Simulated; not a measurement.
We consider ZrSiO₄ (I4₁/amd, No. 141), described by r²SCAN-D4 (PAW).

Numerical settings: plane-wave cutoff 500 eV, 10×10×10 k mesh, gaussian smearing 0.02 eV, scalar-relativistic PAW data made under PBE.

Cell (relaxed at this level):

```xyz
12
Lattice="-3.3048 3.3048 2.9905 3.3048 -3.3048 2.9905 3.3048 3.3048 -2.9905" Properties=species:S:1:pos:R:3 pbc="T T T"
Zr     0.0000     0.0000     0.0000
Zr     0.0000     3.3048     1.4953
Si     0.0000     0.0000     2.9905
Si     3.3048     0.0000     1.4953
O      3.3048     2.0870    -1.0710
O      4.5225     0.0000     0.4242
O      0.0000     1.2177     1.9195
O      2.0870     0.0000     0.4242
O      3.3048     1.2177     2.5663
O      1.2177     0.0000     4.0615
O      3.3048    -1.2177     2.5663
O      2.0870     3.3048     1.0710
```

Task: Give the computed band gap.

Result: 
* **band gap**: 5.27 eV (on the SCF k mesh)

Measured, for comparison: band gap 6 eV (temperature not stated, not corrected to a static lattice, experimental value as cited; as tabulated in Pruneda and Artacho (2005), arXiv:cond-mat/0410737).

Spin–orbit coupling is not included.

The computed numbers hold no vibrational or temperature effects.

The program is a code for electronic structure.
